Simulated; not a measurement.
Start of a relaxation of Pb 7H (hcchhch) (a stacking that need not occur in nature):

```xyz
7
Lattice="3.5621 0.0000 0.0000 -1.7810 3.0849 0.0000 0.0000 0.0000 20.3590" Properties=species:S:1:pos:R:3 pbc="T T T"
Pb     0.0000     0.0000     0.0000
Pb     0.0000     4.1131     2.9084
Pb     0.0000     2.0566     5.8169
Pb     0.0000     0.0000     8.7253
Pb     0.0000     2.0566    11.6337
Pb     0.0000     0.0000    14.5421
Pb     0.0000     4.1131    17.4506
```

All values below come from PBE (plane waves to 420 eV, PAW). Scalar-relativistic, without spin–orbit coupling. Its k-point mesh 21×21×3, Fermi–Dirac width 0.05 eV.

Held fixed: nothing of the cell; free forces relaxed under 0.01 eV/Å.

Task: What does it relax into, and how much energy is released?

Result: The energy falls by 0.009 eV, and the end has space group P-3m1, which the start had and the run cannot lower.

```xyz
7
Lattice="3.5399 0.0000 0.0000 -1.7700 3.0657 0.0000 0.0000 0.0000 20.6364" Properties=species:S:1:pos:R:3 pbc="T T T"
Pb     0.0000     0.0000     0.0174
Pb     0.0000     4.0875     2.9695
Pb     0.0000     2.0438     5.8747
Pb     0.0000     0.0000     8.8268
Pb     0.0000     2.0438    11.8181
Pb     0.0000     0.0000    14.7403
Pb     0.0000     4.0875    17.6625
```
